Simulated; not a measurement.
Start of a relaxation of (Ga,In)Bi alloy cell Bi2GaIn (zinc blende start), prepared with a machine-learned potential:

```yaml
crystal:
  lattice:
    - [0.00000, 6.65670, 6.66804]
    - [6.65670, 0.00000, 6.66804]
    - [6.65670, 6.65670, 0.00000]
  atoms:
    - { symbol: Ga, position: [0.00000, 0.00000, 0.00000] }
    - { symbol: Ga, position: [0.00000, 0.00000, 0.50000] }
    - { symbol: In, position: [0.00000, 0.50000, 0.00000] }
    - { symbol: In, position: [0.00000, 0.50000, 0.50000] }
    - { symbol: In, position: [0.50000, 0.00000, 0.00000] }
    - { symbol: In, position: [0.50000, 0.00000, 0.50000] }
    - { symbol: Ga, position: [0.50000, 0.50000, 0.00000] }
    - { symbol: Ga, position: [0.50000, 0.50000, 0.50000] }
    - { symbol: Bi, position: [0.10956, 0.10956, 0.14044] }
    - { symbol: Bi, position: [0.10956, 0.10956, 0.64044] }
    - { symbol: Bi, position: [0.14044, 0.64044, 0.10956] }
    - { symbol: Bi, position: [0.14044, 0.64044, 0.60956] }
    - { symbol: Bi, position: [0.64044, 0.14044, 0.10956] }
    - { symbol: Bi, position: [0.64044, 0.14044, 0.60956] }
    - { symbol: Bi, position: [0.60956, 0.60956, 0.14044] }
    - { symbol: Bi, position: [0.60956, 0.60956, 0.64044] }
```

Computed with PBE (plane waves to 420 eV, PAW). No spin–orbit coupling. Its k-point mesh 4×4×4, Fermi–Dirac width 0.01 eV.

Held fixed: nothing of the cell; free forces relaxed under 0.03 eV/Å.

Problem. What does it relax into, and how much energy is released?

Solution. The energy falls by 0.257 eV, and the end has space group P-4m2, which the start had and the run cannot lower.

```yaml
crystal:
  lattice:
    - [0.00000, 6.63181, 6.71381]
    - [6.63181, 0.00000, 6.71381]
    - [6.63181, 6.63181, 0.00000]
  atoms:
    - { symbol: Ga, position: [0.00000, 0.00000, 0.00000] }
    - { symbol: Ga, position: [0.00000, 0.00000, 0.50000] }
    - { symbol: In, position: [0.00000, 0.50000, 0.00000] }
    - { symbol: In, position: [0.00000, 0.50000, 0.50000] }
    - { symbol: In, position: [0.50000, 0.00000, 0.00000] }
    - { symbol: In, position: [0.50000, 0.00000, 0.50000] }
    - { symbol: Ga, position: [0.50000, 0.50000, 0.00000] }
    - { symbol: Ga, position: [0.50000, 0.50000, 0.50000] }
    - { symbol: Bi, position: [0.11684, 0.11684, 0.13316] }
    - { symbol: Bi, position: [0.11684, 0.11684, 0.63316] }
    - { symbol: Bi, position: [0.13316, 0.63316, 0.11684] }
    - { symbol: Bi, position: [0.13316, 0.63316, 0.61684] }
    - { symbol: Bi, position: [0.63316, 0.13316, 0.11684] }
    - { symbol: Bi, position: [0.63316, 0.13316, 0.61684] }
    - { symbol: Bi, position: [0.61684, 0.61684, 0.13316] }
    - { symbol: Bi, position: [0.61684, 0.61684, 0.63316] }
```
